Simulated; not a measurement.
Base system: HfN in the rock salt structure (space group Fm-3m, No. 225; a = 4.548 Å; relaxed with 0.1 eV smearing). Axes: x, y, z lie along the cube axes.

(Cell as relaxed with PBE.)

Levels (PAW, earlier PAW set): PBE (420 eV, scalar-relativistic without spin-orbit coupling); r2SCAN (500 eV, spin-orbit coupling left out).

Each level relaxes its own structure.

```
base                      PBE    r2SCAN
-------------------  --------  --------
volume per atom      11.76 Å³  11.59 Å³
lattice parameter a   4.548 Å   4.526 Å
band gap                 zero      zero
```

One thing is altered: the cell is stretched by 2.24 % along z with no lateral relaxation; the atoms relax in the strained cell.

```json
[
 {"quantity": "energy relative to the base (free energy F)", "PBE": "+9.6 meV/atom", "r2SCAN": "+10 meV/atom"},
 {"quantity": "pressure (mean of the normal stresses, compression positive)", "PBE": "-5.3 GPa", "r2SCAN": "-5.7 GPa"},
 {"quantity": "shortest interatomic distance", "PBE": "2.274 Å", "r2SCAN": "2.263 Å"}
]
```

PBE's energy relative to the base lies 0.5 meV/atom below r2SCAN's; PBE's pressure lies 0.4 GPa above r2SCAN's; PBE's shortest interatomic distance lies 0.011 Å above r2SCAN's (0.5 %). Neither level is exact; r2SCAN is the comparison here, not a measurement.

No phonon test of stability was made. The final runs are not spin-polarised. An odd electron count without spin: HfN.
